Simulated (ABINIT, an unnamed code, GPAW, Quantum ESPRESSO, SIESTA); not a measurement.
**One structure in several programs: CaI₂ (P-3m1, 3 atoms in the cell)**

Self-consistent single point.

```
CaI2
1.0
    4.52897     0.00000     0.00000
   -2.26449     3.92220     0.00000
    0.00000     0.00000     7.20983
Ca I
1 2
Direct
  0.00000   0.00000   0.00000
  0.33333   0.66667   0.24430
  0.66667   0.33333   0.75570
```

Shared settings, as the unnamed code writes them: kpoints.mp_grid.grid = 2 2 1; scf.occupations.method = fixed. Potentials and cutoffs stand in the table.

```tsv
code	model	pressure (GPa)	largest force (eV/Å)	gap on the mesh (eV)	cutoff
Quantum ESPRESSO	PBEsol, GBRV 1.5 ultrasoft (PBESOL) pseudopotentials	-0.27	0.274	3.530	40 Ry
unnamed code	PBEsol, PAW files made with PBE	-0.28	0.274	3.535	420 eV
GPAW	PBEsol, GPAW PAW datasets PBEsol (made by gpaw-setup)	-0.18	0.256	–	600 eV
SIESTA	GGA PBEsol, numerical atomic orbitals DZP, PseudoDojo PBEsol standard norm-conserving potentials (rewritten from UPF to PSML)	0.67	0.264	4.314	grid 400 Ry
ABINIT	PBEsol, norm-conserving pseudopotentials (PseudoDojo nc-sr-04 PBEsol standard)	-0.30	0.275	–	35 Ha
```

A dash marks a value that is not tabulated here.

Gaps are read on the mesh.

On the unnamed code's run: spin-orbit coupling is off.

The spread over the programs that give each value: pressure within 0.97 GPa; largest force within 0.019 eV/Å in size alone (SIESTA's forces point the opposite way); gap on the mesh within 0.784 eV.

SIESTA uses small atom-centred bases, whose incompleteness enters pressures, forces and empty levels differently from a plane-wave cutoff. The unnamed code's pressure is given at a fixed set of plane waves, as the other plane-wave codes print theirs. In the gap, SIESTA (by 0.782) lies more than 0.12 eV from the median of the plane-wave programs. In the force vectors, SIESTA (by 0.538) lies more than 0.08 eV/Å from the median of the plane-wave programs: its forces are of similar size but opposite sign, so the close match in the table's force column is no agreement.

On the base mesh (5 5 3) the same programs gave: the unnamed code pressure -0.96 GPa, gap on the mesh 3.644 eV; Quantum ESPRESSO pressure -0.94 GPa, gap on the mesh 3.640 eV; ABINIT pressure -0.97 GPa; GPAW pressure -0.86 GPa; SIESTA pressure -0.27 GPa, gap on the mesh 4.367 eV.

The values differ from the base mesh's, so the mesh still matters here: the table compares the programs at equal settings.

The starting cell comes from a database of computed structures (which also holds hypothetical and non-ambient phases and stackings), without a prior relaxation at this level.

Left out of this page: CP2K (on another mesh); Elk and FLEUR (not drawn, or without a comparable value).

Keys are those of the unnamed code.
